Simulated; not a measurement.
Results of r²SCAN (plane waves, PAW) for SiRh (Pnma, No. 62; cell taken from a computed entry).

Settings: plane-wave cutoff 560 eV, 10×18×10 k mesh (along the axes of the cell as run), Fermi–Dirac smearing 0.05 eV, no spin polarisation, scalar-relativistic PAW data made under PBE.

Cell (relaxed at this level):

RhSi has the orthorhombic space group Pnma (No. 62), Pearson symbol oP8. Conventional cell: a = 5.545 Å, b = 3.090 Å, c = 6.378 Å, α = 90.00°, β = 90.00°, γ = 90.00°. Si on 4c is coordinated by 6 Rh at 2.409–2.507 Å. Rh on 4c is coordinated by 6 Si at 2.409–2.507 Å and 2 Rh at 2.838 Å and 2 Rh at 3.011 Å. (Neighbours: up to the widest gap in distance over summed covalent radii, below 1.35, at either atom; cation-cation and far metal-metal contacts left out.)

Estimate the bulk modulus that the calculation returns.


bulk modulus: 203 GPa

The run finds no gap.

Note: the bulk modulus is −V dP/dV from two relaxed cells at ±2 % in volume; the relaxation could not lower the start's symmetry, so the cell can be a saddle point above a distorted one.
